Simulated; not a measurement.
Starting structure for CH4 on the 1x1 (111) surface of fcc Pt, one in a 2x2 cell, started at the site 'hollow Pt-Pt-Pt over Pt at depth 4.6 Å'.

```xyz
21
Lattice="5.6144 0.0000 0.0000 -2.8072 4.8622 0.0000 0.0000 0.0000 26.0000" Properties=species:S:1:pos:R:3 pbc="T T T"
Pt     0.0000     1.6207     9.5649
Pt    -1.4036     4.0519     9.5649
Pt     2.8072     1.6207     9.5649
Pt     1.4036     4.0519     9.5649
Pt     1.4036     0.8104    11.8668
Pt     0.0000     3.2415    11.8668
Pt     4.2108     0.8104    11.8668
Pt     2.8072     3.2415    11.8668
Pt     0.0000     0.0000    14.1332
Pt    -1.4036     2.4311    14.1332
Pt     2.8072     0.0000    14.1332
Pt     1.4036     2.4311    14.1332
Pt     0.0000     1.6207    16.4351
Pt    -1.4036     4.0519    16.4351
Pt     2.8072     1.6207    16.4351
Pt     1.4036     4.0519    16.4351
C      1.4036     0.8104    19.2751
H      2.4336     0.8104    18.9151
H      0.8886     1.7024    18.9151
H      0.8886    -0.0816    18.9151
H      1.4036     0.8104    20.3651
```

Method: PBE with D3(BJ) dispersion (plane waves to 420 eV, PAW).

Set-up: 21 atoms, 6.9 Å thick at the start under the adsorbate (thin: gaps and levels are the slab's own); mesh 6x6x1; 0.1 eV smearing; dipole correction on; 8 atoms held, the rest relaxed; symmetry of the start imposed; no spin, no spin-orbit, no U. Held atoms (counted from 1): 1, 2, 3, 4, 5, 6, 7, 8.

Task: Which atoms move most when this structure relaxes, how far, and what energy is gained?

Result: the energy falls by 0.13 eV. At the end no host atom lies within bonding distance. In D3-corrected PBE it is, or lies within 0.03 eV of, the lowest of the starts that converged. Moves over a fifth of the largest (Å, atoms counted from 1):

```tsv
atom	Δx	Δy	Δz
H21	0.00	0.00	0.41
C17	0.00	0.00	0.40
H18	0.00	0.08	0.39
H19	-0.07	-0.04	0.39
H20	0.07	-0.04	0.39
```

Path of the relaxation:

| step | E − E_final (eV) | largest force component (eV/Å) |
|---|---|---|
| 1 | 0.134 | 0.409 |
| 2 | 0.083 | 0.416 |
| 3 | 0.001 | 0.077 |
| 4 | 0.000 | 0.024 |
